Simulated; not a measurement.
Start from KNbO3 in the cubic perovskite structure (space group Pm-3m, No. 221; a = 4.027 Å). Axes: x, y, z lie along the cube axes.

The values are results of PBE (PAW, no spin-orbit coupling), earlier PAW set, not measurements.

Strains are applied to the cell and any free atomic positions relax; under biaxial strain the out-of-plane vector relaxes too.

One change was made to it. Results:

```json
[
 {"quantity": "pressure", "base": "0.00 GPa", "after": "-7.09 GPa"},
 {"quantity": "energy relative to the base (free energy F)", "base": "0 meV/atom", "after": "+14 meV/atom"}
]
```

Question: Which change produced these results?
A. biaxial strain +1.19 %, plane normal [110], relaxed out of plane
B. biaxial strain +0.66 %, plane normal [001], relaxed out of plane
C. biaxial strain +1.98 %, plane normal [001], relaxed out of plane
D. isotropic strain +1.50 %
E. isotropic strain −1.17 %

Answer: D, isotropic strain +1.50 %. For comparison, the pressure in the other runs: biaxial strain +1.98 %, plane normal [001], relaxed out of plane gives -5.00 GPa; biaxial strain +0.66 %, plane normal [001], relaxed out of plane gives -1.80 GPa; biaxial strain +1.19 %, plane normal [110], relaxed out of plane gives -2.69 GPa; isotropic strain −1.17 % gives 6.71 GPa.

No phonon test of stability was made. Many cubic perovskites are stable only at high temperature; tilts and polar distortions were not tested. This is not the structure that KNbO3 has at room temperature and ambient pressure.
